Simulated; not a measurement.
**Response to strain in BAs**

The parent structure is BAs in the zinc blende structure (space group F-43m, No. 216; a = 4.809 Å). Axes: x, y, z lie along the cube axes.

Strains are applied to the cell and any free atomic positions relax; under biaxial strain the out-of-plane vector relaxes too.

Computed with Kohn–Sham DFT with the PBE functional, run with PAW and 420 eV plane waves, no SOC.

Candidates:
(a) biaxial strain −0.42 %, plane normal [111], relaxed out of plane
(b) biaxial strain −2.50 %, plane normal [111], relaxed out of plane
(c) biaxial strain −0.83 %, plane normal [111], relaxed out of plane

Notes on the quantities. in-plane stress: mean in-plane stress (compression positive).

**Question.** Order them by in-plane stress, lowest first.

**Answer.** (a) biaxial strain −0.42 %, plane normal [111], relaxed out of plane (+1.5 GPa), (c) biaxial strain −0.83 %, plane normal [111], relaxed out of plane (+3.0 GPa), (b) biaxial strain −2.50 %, plane normal [111], relaxed out of plane (+9.9 GPa)

Stability against distortions was not tested.
